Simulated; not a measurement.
**BaTiO3: holes 1.0×10^22 cm⁻³**

Start from BaTiO$_{3}$ in the cubic perovskite structure (space group Pm-3m, No. 221; a = 4.0192 Å).

It is then changed as follows: hole doping at 1.0×10^22 cm⁻³ (0.649 per cell), with a uniform compensating background at fixed cell and a 300 K Fermi–Dirac width.

All numbers come from PBE, without spin-orbit coupling. Γ-centred 12×12×12 mesh, Fermi–Dirac width 0.0259 eV.

```tsv
quantity	base	changed	shift
gap between the host's bands	1.78 eV	2.04 eV	+0.26 eV
gap character	indirect, R → Γ	indirect, R → Γ	–
Fermi level relative to the doped band's edge (positive inside the band; to 0.05 eV)	–	+0.25 eV	–
```

Final structure:

```xyz
5
Lattice="4.0192 0.0000 0.0000 0.0000 4.0192 0.0000 0.0000 0.0000 4.0192" Properties=species:S:1:pos:R:3 pbc="T T T"
Ba     0.0000     0.0000     0.0000
Ti     2.0096     2.0096     2.0096
O      0.0000     2.0096     2.0096
O      2.0096     2.0096     0.0000
O      2.0096     0.0000     2.0096
```
Cell charge +0.649278.

Cost of the whole job for the changed cell (relaxation, final SCF and bands): about 28 core-seconds (a rough figure).

Carriers are added with a uniform compensating background; total energy and stress of such cells depend on the potential's zero and are not compared. No symmetry-breaking start was tried, so stability is untested. Run without spin polarisation: BaTiO3.
